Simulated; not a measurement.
# A computed series for K2NiO2: response to strain

Take K2NiO2 (space group I4/mmm, No. 139; ferromagnetic) as the base.

```
CELL_PARAMETERS angstrom
     -1.95832     1.95832     6.30836
      1.95832    -1.95832     6.30836
      1.95832     1.95832    -6.30836
ATOMIC_POSITIONS crystal
  K  0.65251 0.65251 0.00000
  K  0.34749 0.34749 0.00000
  Ni 0.00000 0.00000 0.00000
  O  0.13339 0.13339 0.00000
  O  0.86661 0.86661 0.00000
```

Cartesian axes are those of the cell as printed.

Strains are applied to the cell and any free atomic positions relax; under stress the whole cell relaxes.

Level of theory: PBEsol/PAW, no spin-orbit coupling.

| change | band gap | largest site moment | width of the top valence band |
|---|---|---|---|
| base | 0.70 eV | 1.17 μB | 0.71 eV |
| isotropic strain +4.98 % | (withheld) | 1.18 μB | (withheld) |
| uniaxial strain ε_zz = +4.21 % | (withheld) | 1.18 μB | 0.71 eV |
| tensor shear ε_xy = −0.29 % | 0.70 eV | 1.17 μB | – |
| uniaxial stress, 1 GPa tension along z | (withheld) | 1.18 μB | 0.73 eV |

Task: Complete the table.

Result: 
- isotropic strain +4.98 %, band gap: 0.84 eV
- isotropic strain +4.98 %, width of the top valence band: 0.56 eV
- uniaxial strain ε_zz = +4.21 %, band gap: 0.65 eV
- uniaxial stress, 1 GPa tension along z, band gap: 0.66 eV

Beyond what the load breaks, stability against distortions was not tested. No Hubbard U is applied and the magnetic state is the run's own (K2NiO2 ferromagnetic); small cells can't hold the antiferromagnetic order that many such compounds have, so gaps and moments can be off.
